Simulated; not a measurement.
Surface: alpha-Al2O3(0001), fully hydroxylated, (sqrt3 x sqrt3)R30 cell, 3 oxygen layers, lowest OH layer fixed; cell 8.3 x 8.3 Å at 120°; about 4 Å thick over the host's atoms, 18 atoms held. The numbers are results of PBE-D3(BJ) (plane waves to 420 eV, PAW), not measurements. Sampling: 1x1x1 k points. The slab states were run without spin polarisation. A thicker slab, a larger cell or a denser mesh can move such energies by a tenth of an eV or more. Energies are static: no zero-point or thermal part. Each state was relaxed from one prepared geometry.

End state of this step: H2O attacks the fragment of AlH3 (twice exchanged) and H2 forms. Atoms near the product:

| atom | x (Å) | y (Å) | z (Å) |
|---|---|---|---|
| Al(a0) | -3.582 | 2.877 | 7.104 |
| H(a3) | -4.996 | 2.564 | 11.243 |
| O(c0) | -3.914 | 2.674 | 8.782 |
| H(c1) | -5.022 | 2.965 | 11.878 |
| H(c2) | -3.722 | 3.363 | 9.427 |

Question: What energy does it take to move H2 into the gas, one a cell, with the surface relaxed behind it, and what are its closest contacts before it leaves?

Answer: 0.05 eV. Its closest contacts to the rest of the cell: H(a3)...H(c2) 2.36 Å, H(a3)...O(c0) 2.69 Å, H(c1)...H(c2) 2.80 Å.

Here AlH3 is the monomer.
